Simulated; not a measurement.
Starting geometry of a relaxation of a model of amorphous Ge-Sb-Te (Ge₂₀Sb₁₀Te₂₂), as a machine-learned potential (CHGNet) left it. It is a model cell: composition and starting density were chosen by hand, and all elements were melted together.

```
CELL_PARAMETERS angstrom
     11.66785     0.00000     0.00000
      0.00000    11.66785     0.00000
      0.00000     0.00000    11.66785
ATOMIC_POSITIONS crystal
  Ge 0.10048 0.38287 0.23512
  Ge 0.37424 0.71188 0.07180
  Ge 0.47889 0.02187 0.57312
  Ge 0.48883 0.52364 0.37859
  Ge 0.64559 0.32839 0.63004
  Ge 0.77846 0.36881 0.13550
  Ge 0.55506 0.22354 0.88051
  Ge 0.00632 0.98198 0.37912
  Ge 0.83274 0.05703 0.26527
  Ge 0.17546 0.99911 0.77923
  Ge 0.61757 0.93993 0.04572
  Ge 0.97174 0.12074 0.54472
  Ge 0.49258 0.01637 0.21760
  Ge 0.74457 0.30963 0.42509
  Ge 0.93877 0.23949 0.20262
  Ge 0.05437 0.11600 0.05845
  Ge 0.60250 0.83372 0.29231
  Ge 0.14256 0.93627 0.20162
  Ge 0.77460 0.46312 0.93286
  Ge 0.09573 0.70100 0.56137
  Sb 0.03690 0.47200 0.43720
  Sb 0.35088 0.18216 0.71824
  Sb 0.00690 0.34926 0.66119
  Sb 0.43666 0.74458 0.73406
  Sb 0.81813 0.50887 0.56208
  Sb 0.61318 0.21039 0.11185
  Sb 0.40798 0.33446 0.04636
  Sb 0.49403 0.50857 0.65430
  Sb 0.95099 0.76507 0.89121
  Sb 0.81584 0.83873 0.39321
  Te 0.59724 0.80140 0.53464
  Te 0.75656 0.63817 0.77445
  Te 0.79051 0.26195 0.82253
  Te 0.61570 0.71409 0.08213
  Te 0.73097 0.52076 0.31103
  Te 0.50909 0.29523 0.41220
  Te 0.70246 0.09780 0.55349
  Te 0.03193 0.73772 0.31303
  Te 0.15185 0.22726 0.87397
  Te 0.98584 0.49649 0.06735
  Te 0.27091 0.87395 0.59279
  Te 0.34947 0.83380 0.28253
  Te 0.28480 0.54757 0.51801
  Te 0.31659 0.50904 0.20429
  Te 0.39109 0.53607 0.88163
  Te 0.50512 0.98875 0.84408
  Te 0.18525 0.21116 0.52613
  Te 0.07249 0.58606 0.76407
  Te 0.85075 0.96315 0.04921
  Te 0.18560 0.84382 0.97017
  Te 0.27413 0.13824 0.16753
  Te 0.95567 0.94984 0.70825
```

Method: PBE, scalar-relativistic without spin-orbit coupling, PAW (unnamed code default set, large-core Te) (plane waves to 420 eV). Sampling: one k-point at (1/4, 1/4, 1/4); Fermi-Dirac width 0.05 eV; no spin polarisation. The cell is held.

Bonds are counted up to Ge-Ge 2.85 Å, Ge-Sb 3.02 Å, Ge-Te 3.08 Å, Sb-Sb 3.16 Å, Sb-Te 3.32 Å, Te-Te 3.31 Å.

### Question
What does the relaxation do?

### Answer
The energy falls by 137 meV/atom in 42 steps, and the largest force component goes from 0.84 to 0.022 eV/Å. The calculation finished and met its thresholds. Stress components of up to 1.3 GPa stay. Mean coordination at one set of cut-offs (metal atoms count anions alone where O, N, F or Cl are present): Ge 4.40 to 3.80, Sb 4.70 to 3.90, Te 3.59 to 2.95.

### Question
Which 12 atoms move most, and how (Å, apart from the cell's own change and a common shift)?

### Answer

```csv
atom,dx,dy,dz
Te51,-1.39,1.49,1.35
Te42,0.47,1.47,-1.85
Te47,2.07,-0.41,1.14
Sb27,-1.94,0.95,0.51
Sb26,-1.88,0.79,-0.12
Ge12,1.99,-0.13,-0.33
Sb22,0.25,-1.00,1.61
Ge1,-1.62,0.10,0.16
Te46,1.46,-0.27,-0.66
Ge15,-1.59,0.07,0.09
Sb25,-1.23,-0.54,-0.37
Ge6,-1.36,0.11,-0.24
```
